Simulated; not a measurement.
This concerns the formation energy of TiZn(CuS2)2 (I-4) from the elements. Reaction: 4 S (Fddd) + Ti (hcp) + Zn (hcp) + 2 Cu (fcc) → TiZn(CuS2)2 (I-4). A negative value means that the right-hand side lies lower. The value is per atom of the solid.

TiZn(CuS2)2 (I-4), 8 atoms in the cell; this is a cell whose start was taken from, or built on, an entry of a structure database, and that this text hasn't matched to a measured one; spin state with PBE: run without spin, k-point mesh 8×8×8 on the run's own vectors.
```
Cu2TiZnS4
1.0
    5.28842     0.00000     0.00000
    0.00000     5.28842     0.00000
   -2.64421    -2.64421     5.29028
Cu Zn Ti S
2 1 1 4
Direct
  0.00000   0.00000   0.00000
  0.25000   0.75000   0.50000
  0.75000   0.25000   0.50000
  0.50000   0.50000   0.00000
  0.62284   0.12177   0.75170
  0.87823   0.87114   0.24830
  0.12886   0.62994   0.75170
  0.37006   0.37716   0.24830
```

S (Fddd), 32 atoms in the cell, k-point mesh 4×4×4 on the run's own vectors. Conventional cell: a = 10.3211 Å, b = 12.6924 Å, c = 24.3750 Å, α = β = γ = 90.00°.

Ti (hcp, P6₃/mmc), 2 atoms in the cell; spin state with PBE: run without spin, k-point mesh 24×24×14 on the run's own vectors. Conventional cell: a = b = 2.887 Å, c = 4.577 Å, α = β = 90.00°, γ = 120.00°.

Zn (hcp, P6₃/mmc), 2 atoms in the cell, k-point mesh 30×30×12 on the run's own vectors. Conventional cell: a = b = 2.618 Å, c = 4.803 Å, α = β = 90.00°, γ = 120.00°.

Cu (fcc, Fm-3m), 1 atom in the cell; spin state with PBE: run without spin, k-point mesh 28×28×28 on the run's own vectors. Conventional cell: a = 3.5631 Å, b = 3.5631 Å, c = 3.5631 Å, α = 90.00°, β = 90.00°, γ = 90.00°.

Plane-wave PAW calculations with the program, its default PAW set, cutoff 500 eV. The structures are at rest with PBE+D3(BJ); other levels are single points on them. Neutral cells; Fermi-Dirac smearing of at most 0.10 eV in the solids, energies taken to zero width. The lattices are those relaxed with PBE+D3(BJ), so at other levels the solids can be strained. Larger cells are relaxed from a start prepared with the learned potential CHGNet, on a coarser mesh till forces fall under 0.03 eV/Å, which some starts already meet. A dispersion term (D3(BJ), or D4 for r2SCAN) was computed beside these levels and is taken off wherever the name lacks it. Nuclei at rest; no vibrational terms. The structures are the rest points that the relaxations reached, not proven lowest. The d electrons get no Hubbard U.

### Question
What is the computed value (r2SCAN)?

### Answer
-0.91 eV/atom, for 4 S (Fddd) + Ti (hcp) + Zn (hcp) + 2 Cu (fcc) → TiZn(CuS2)2 (I-4).
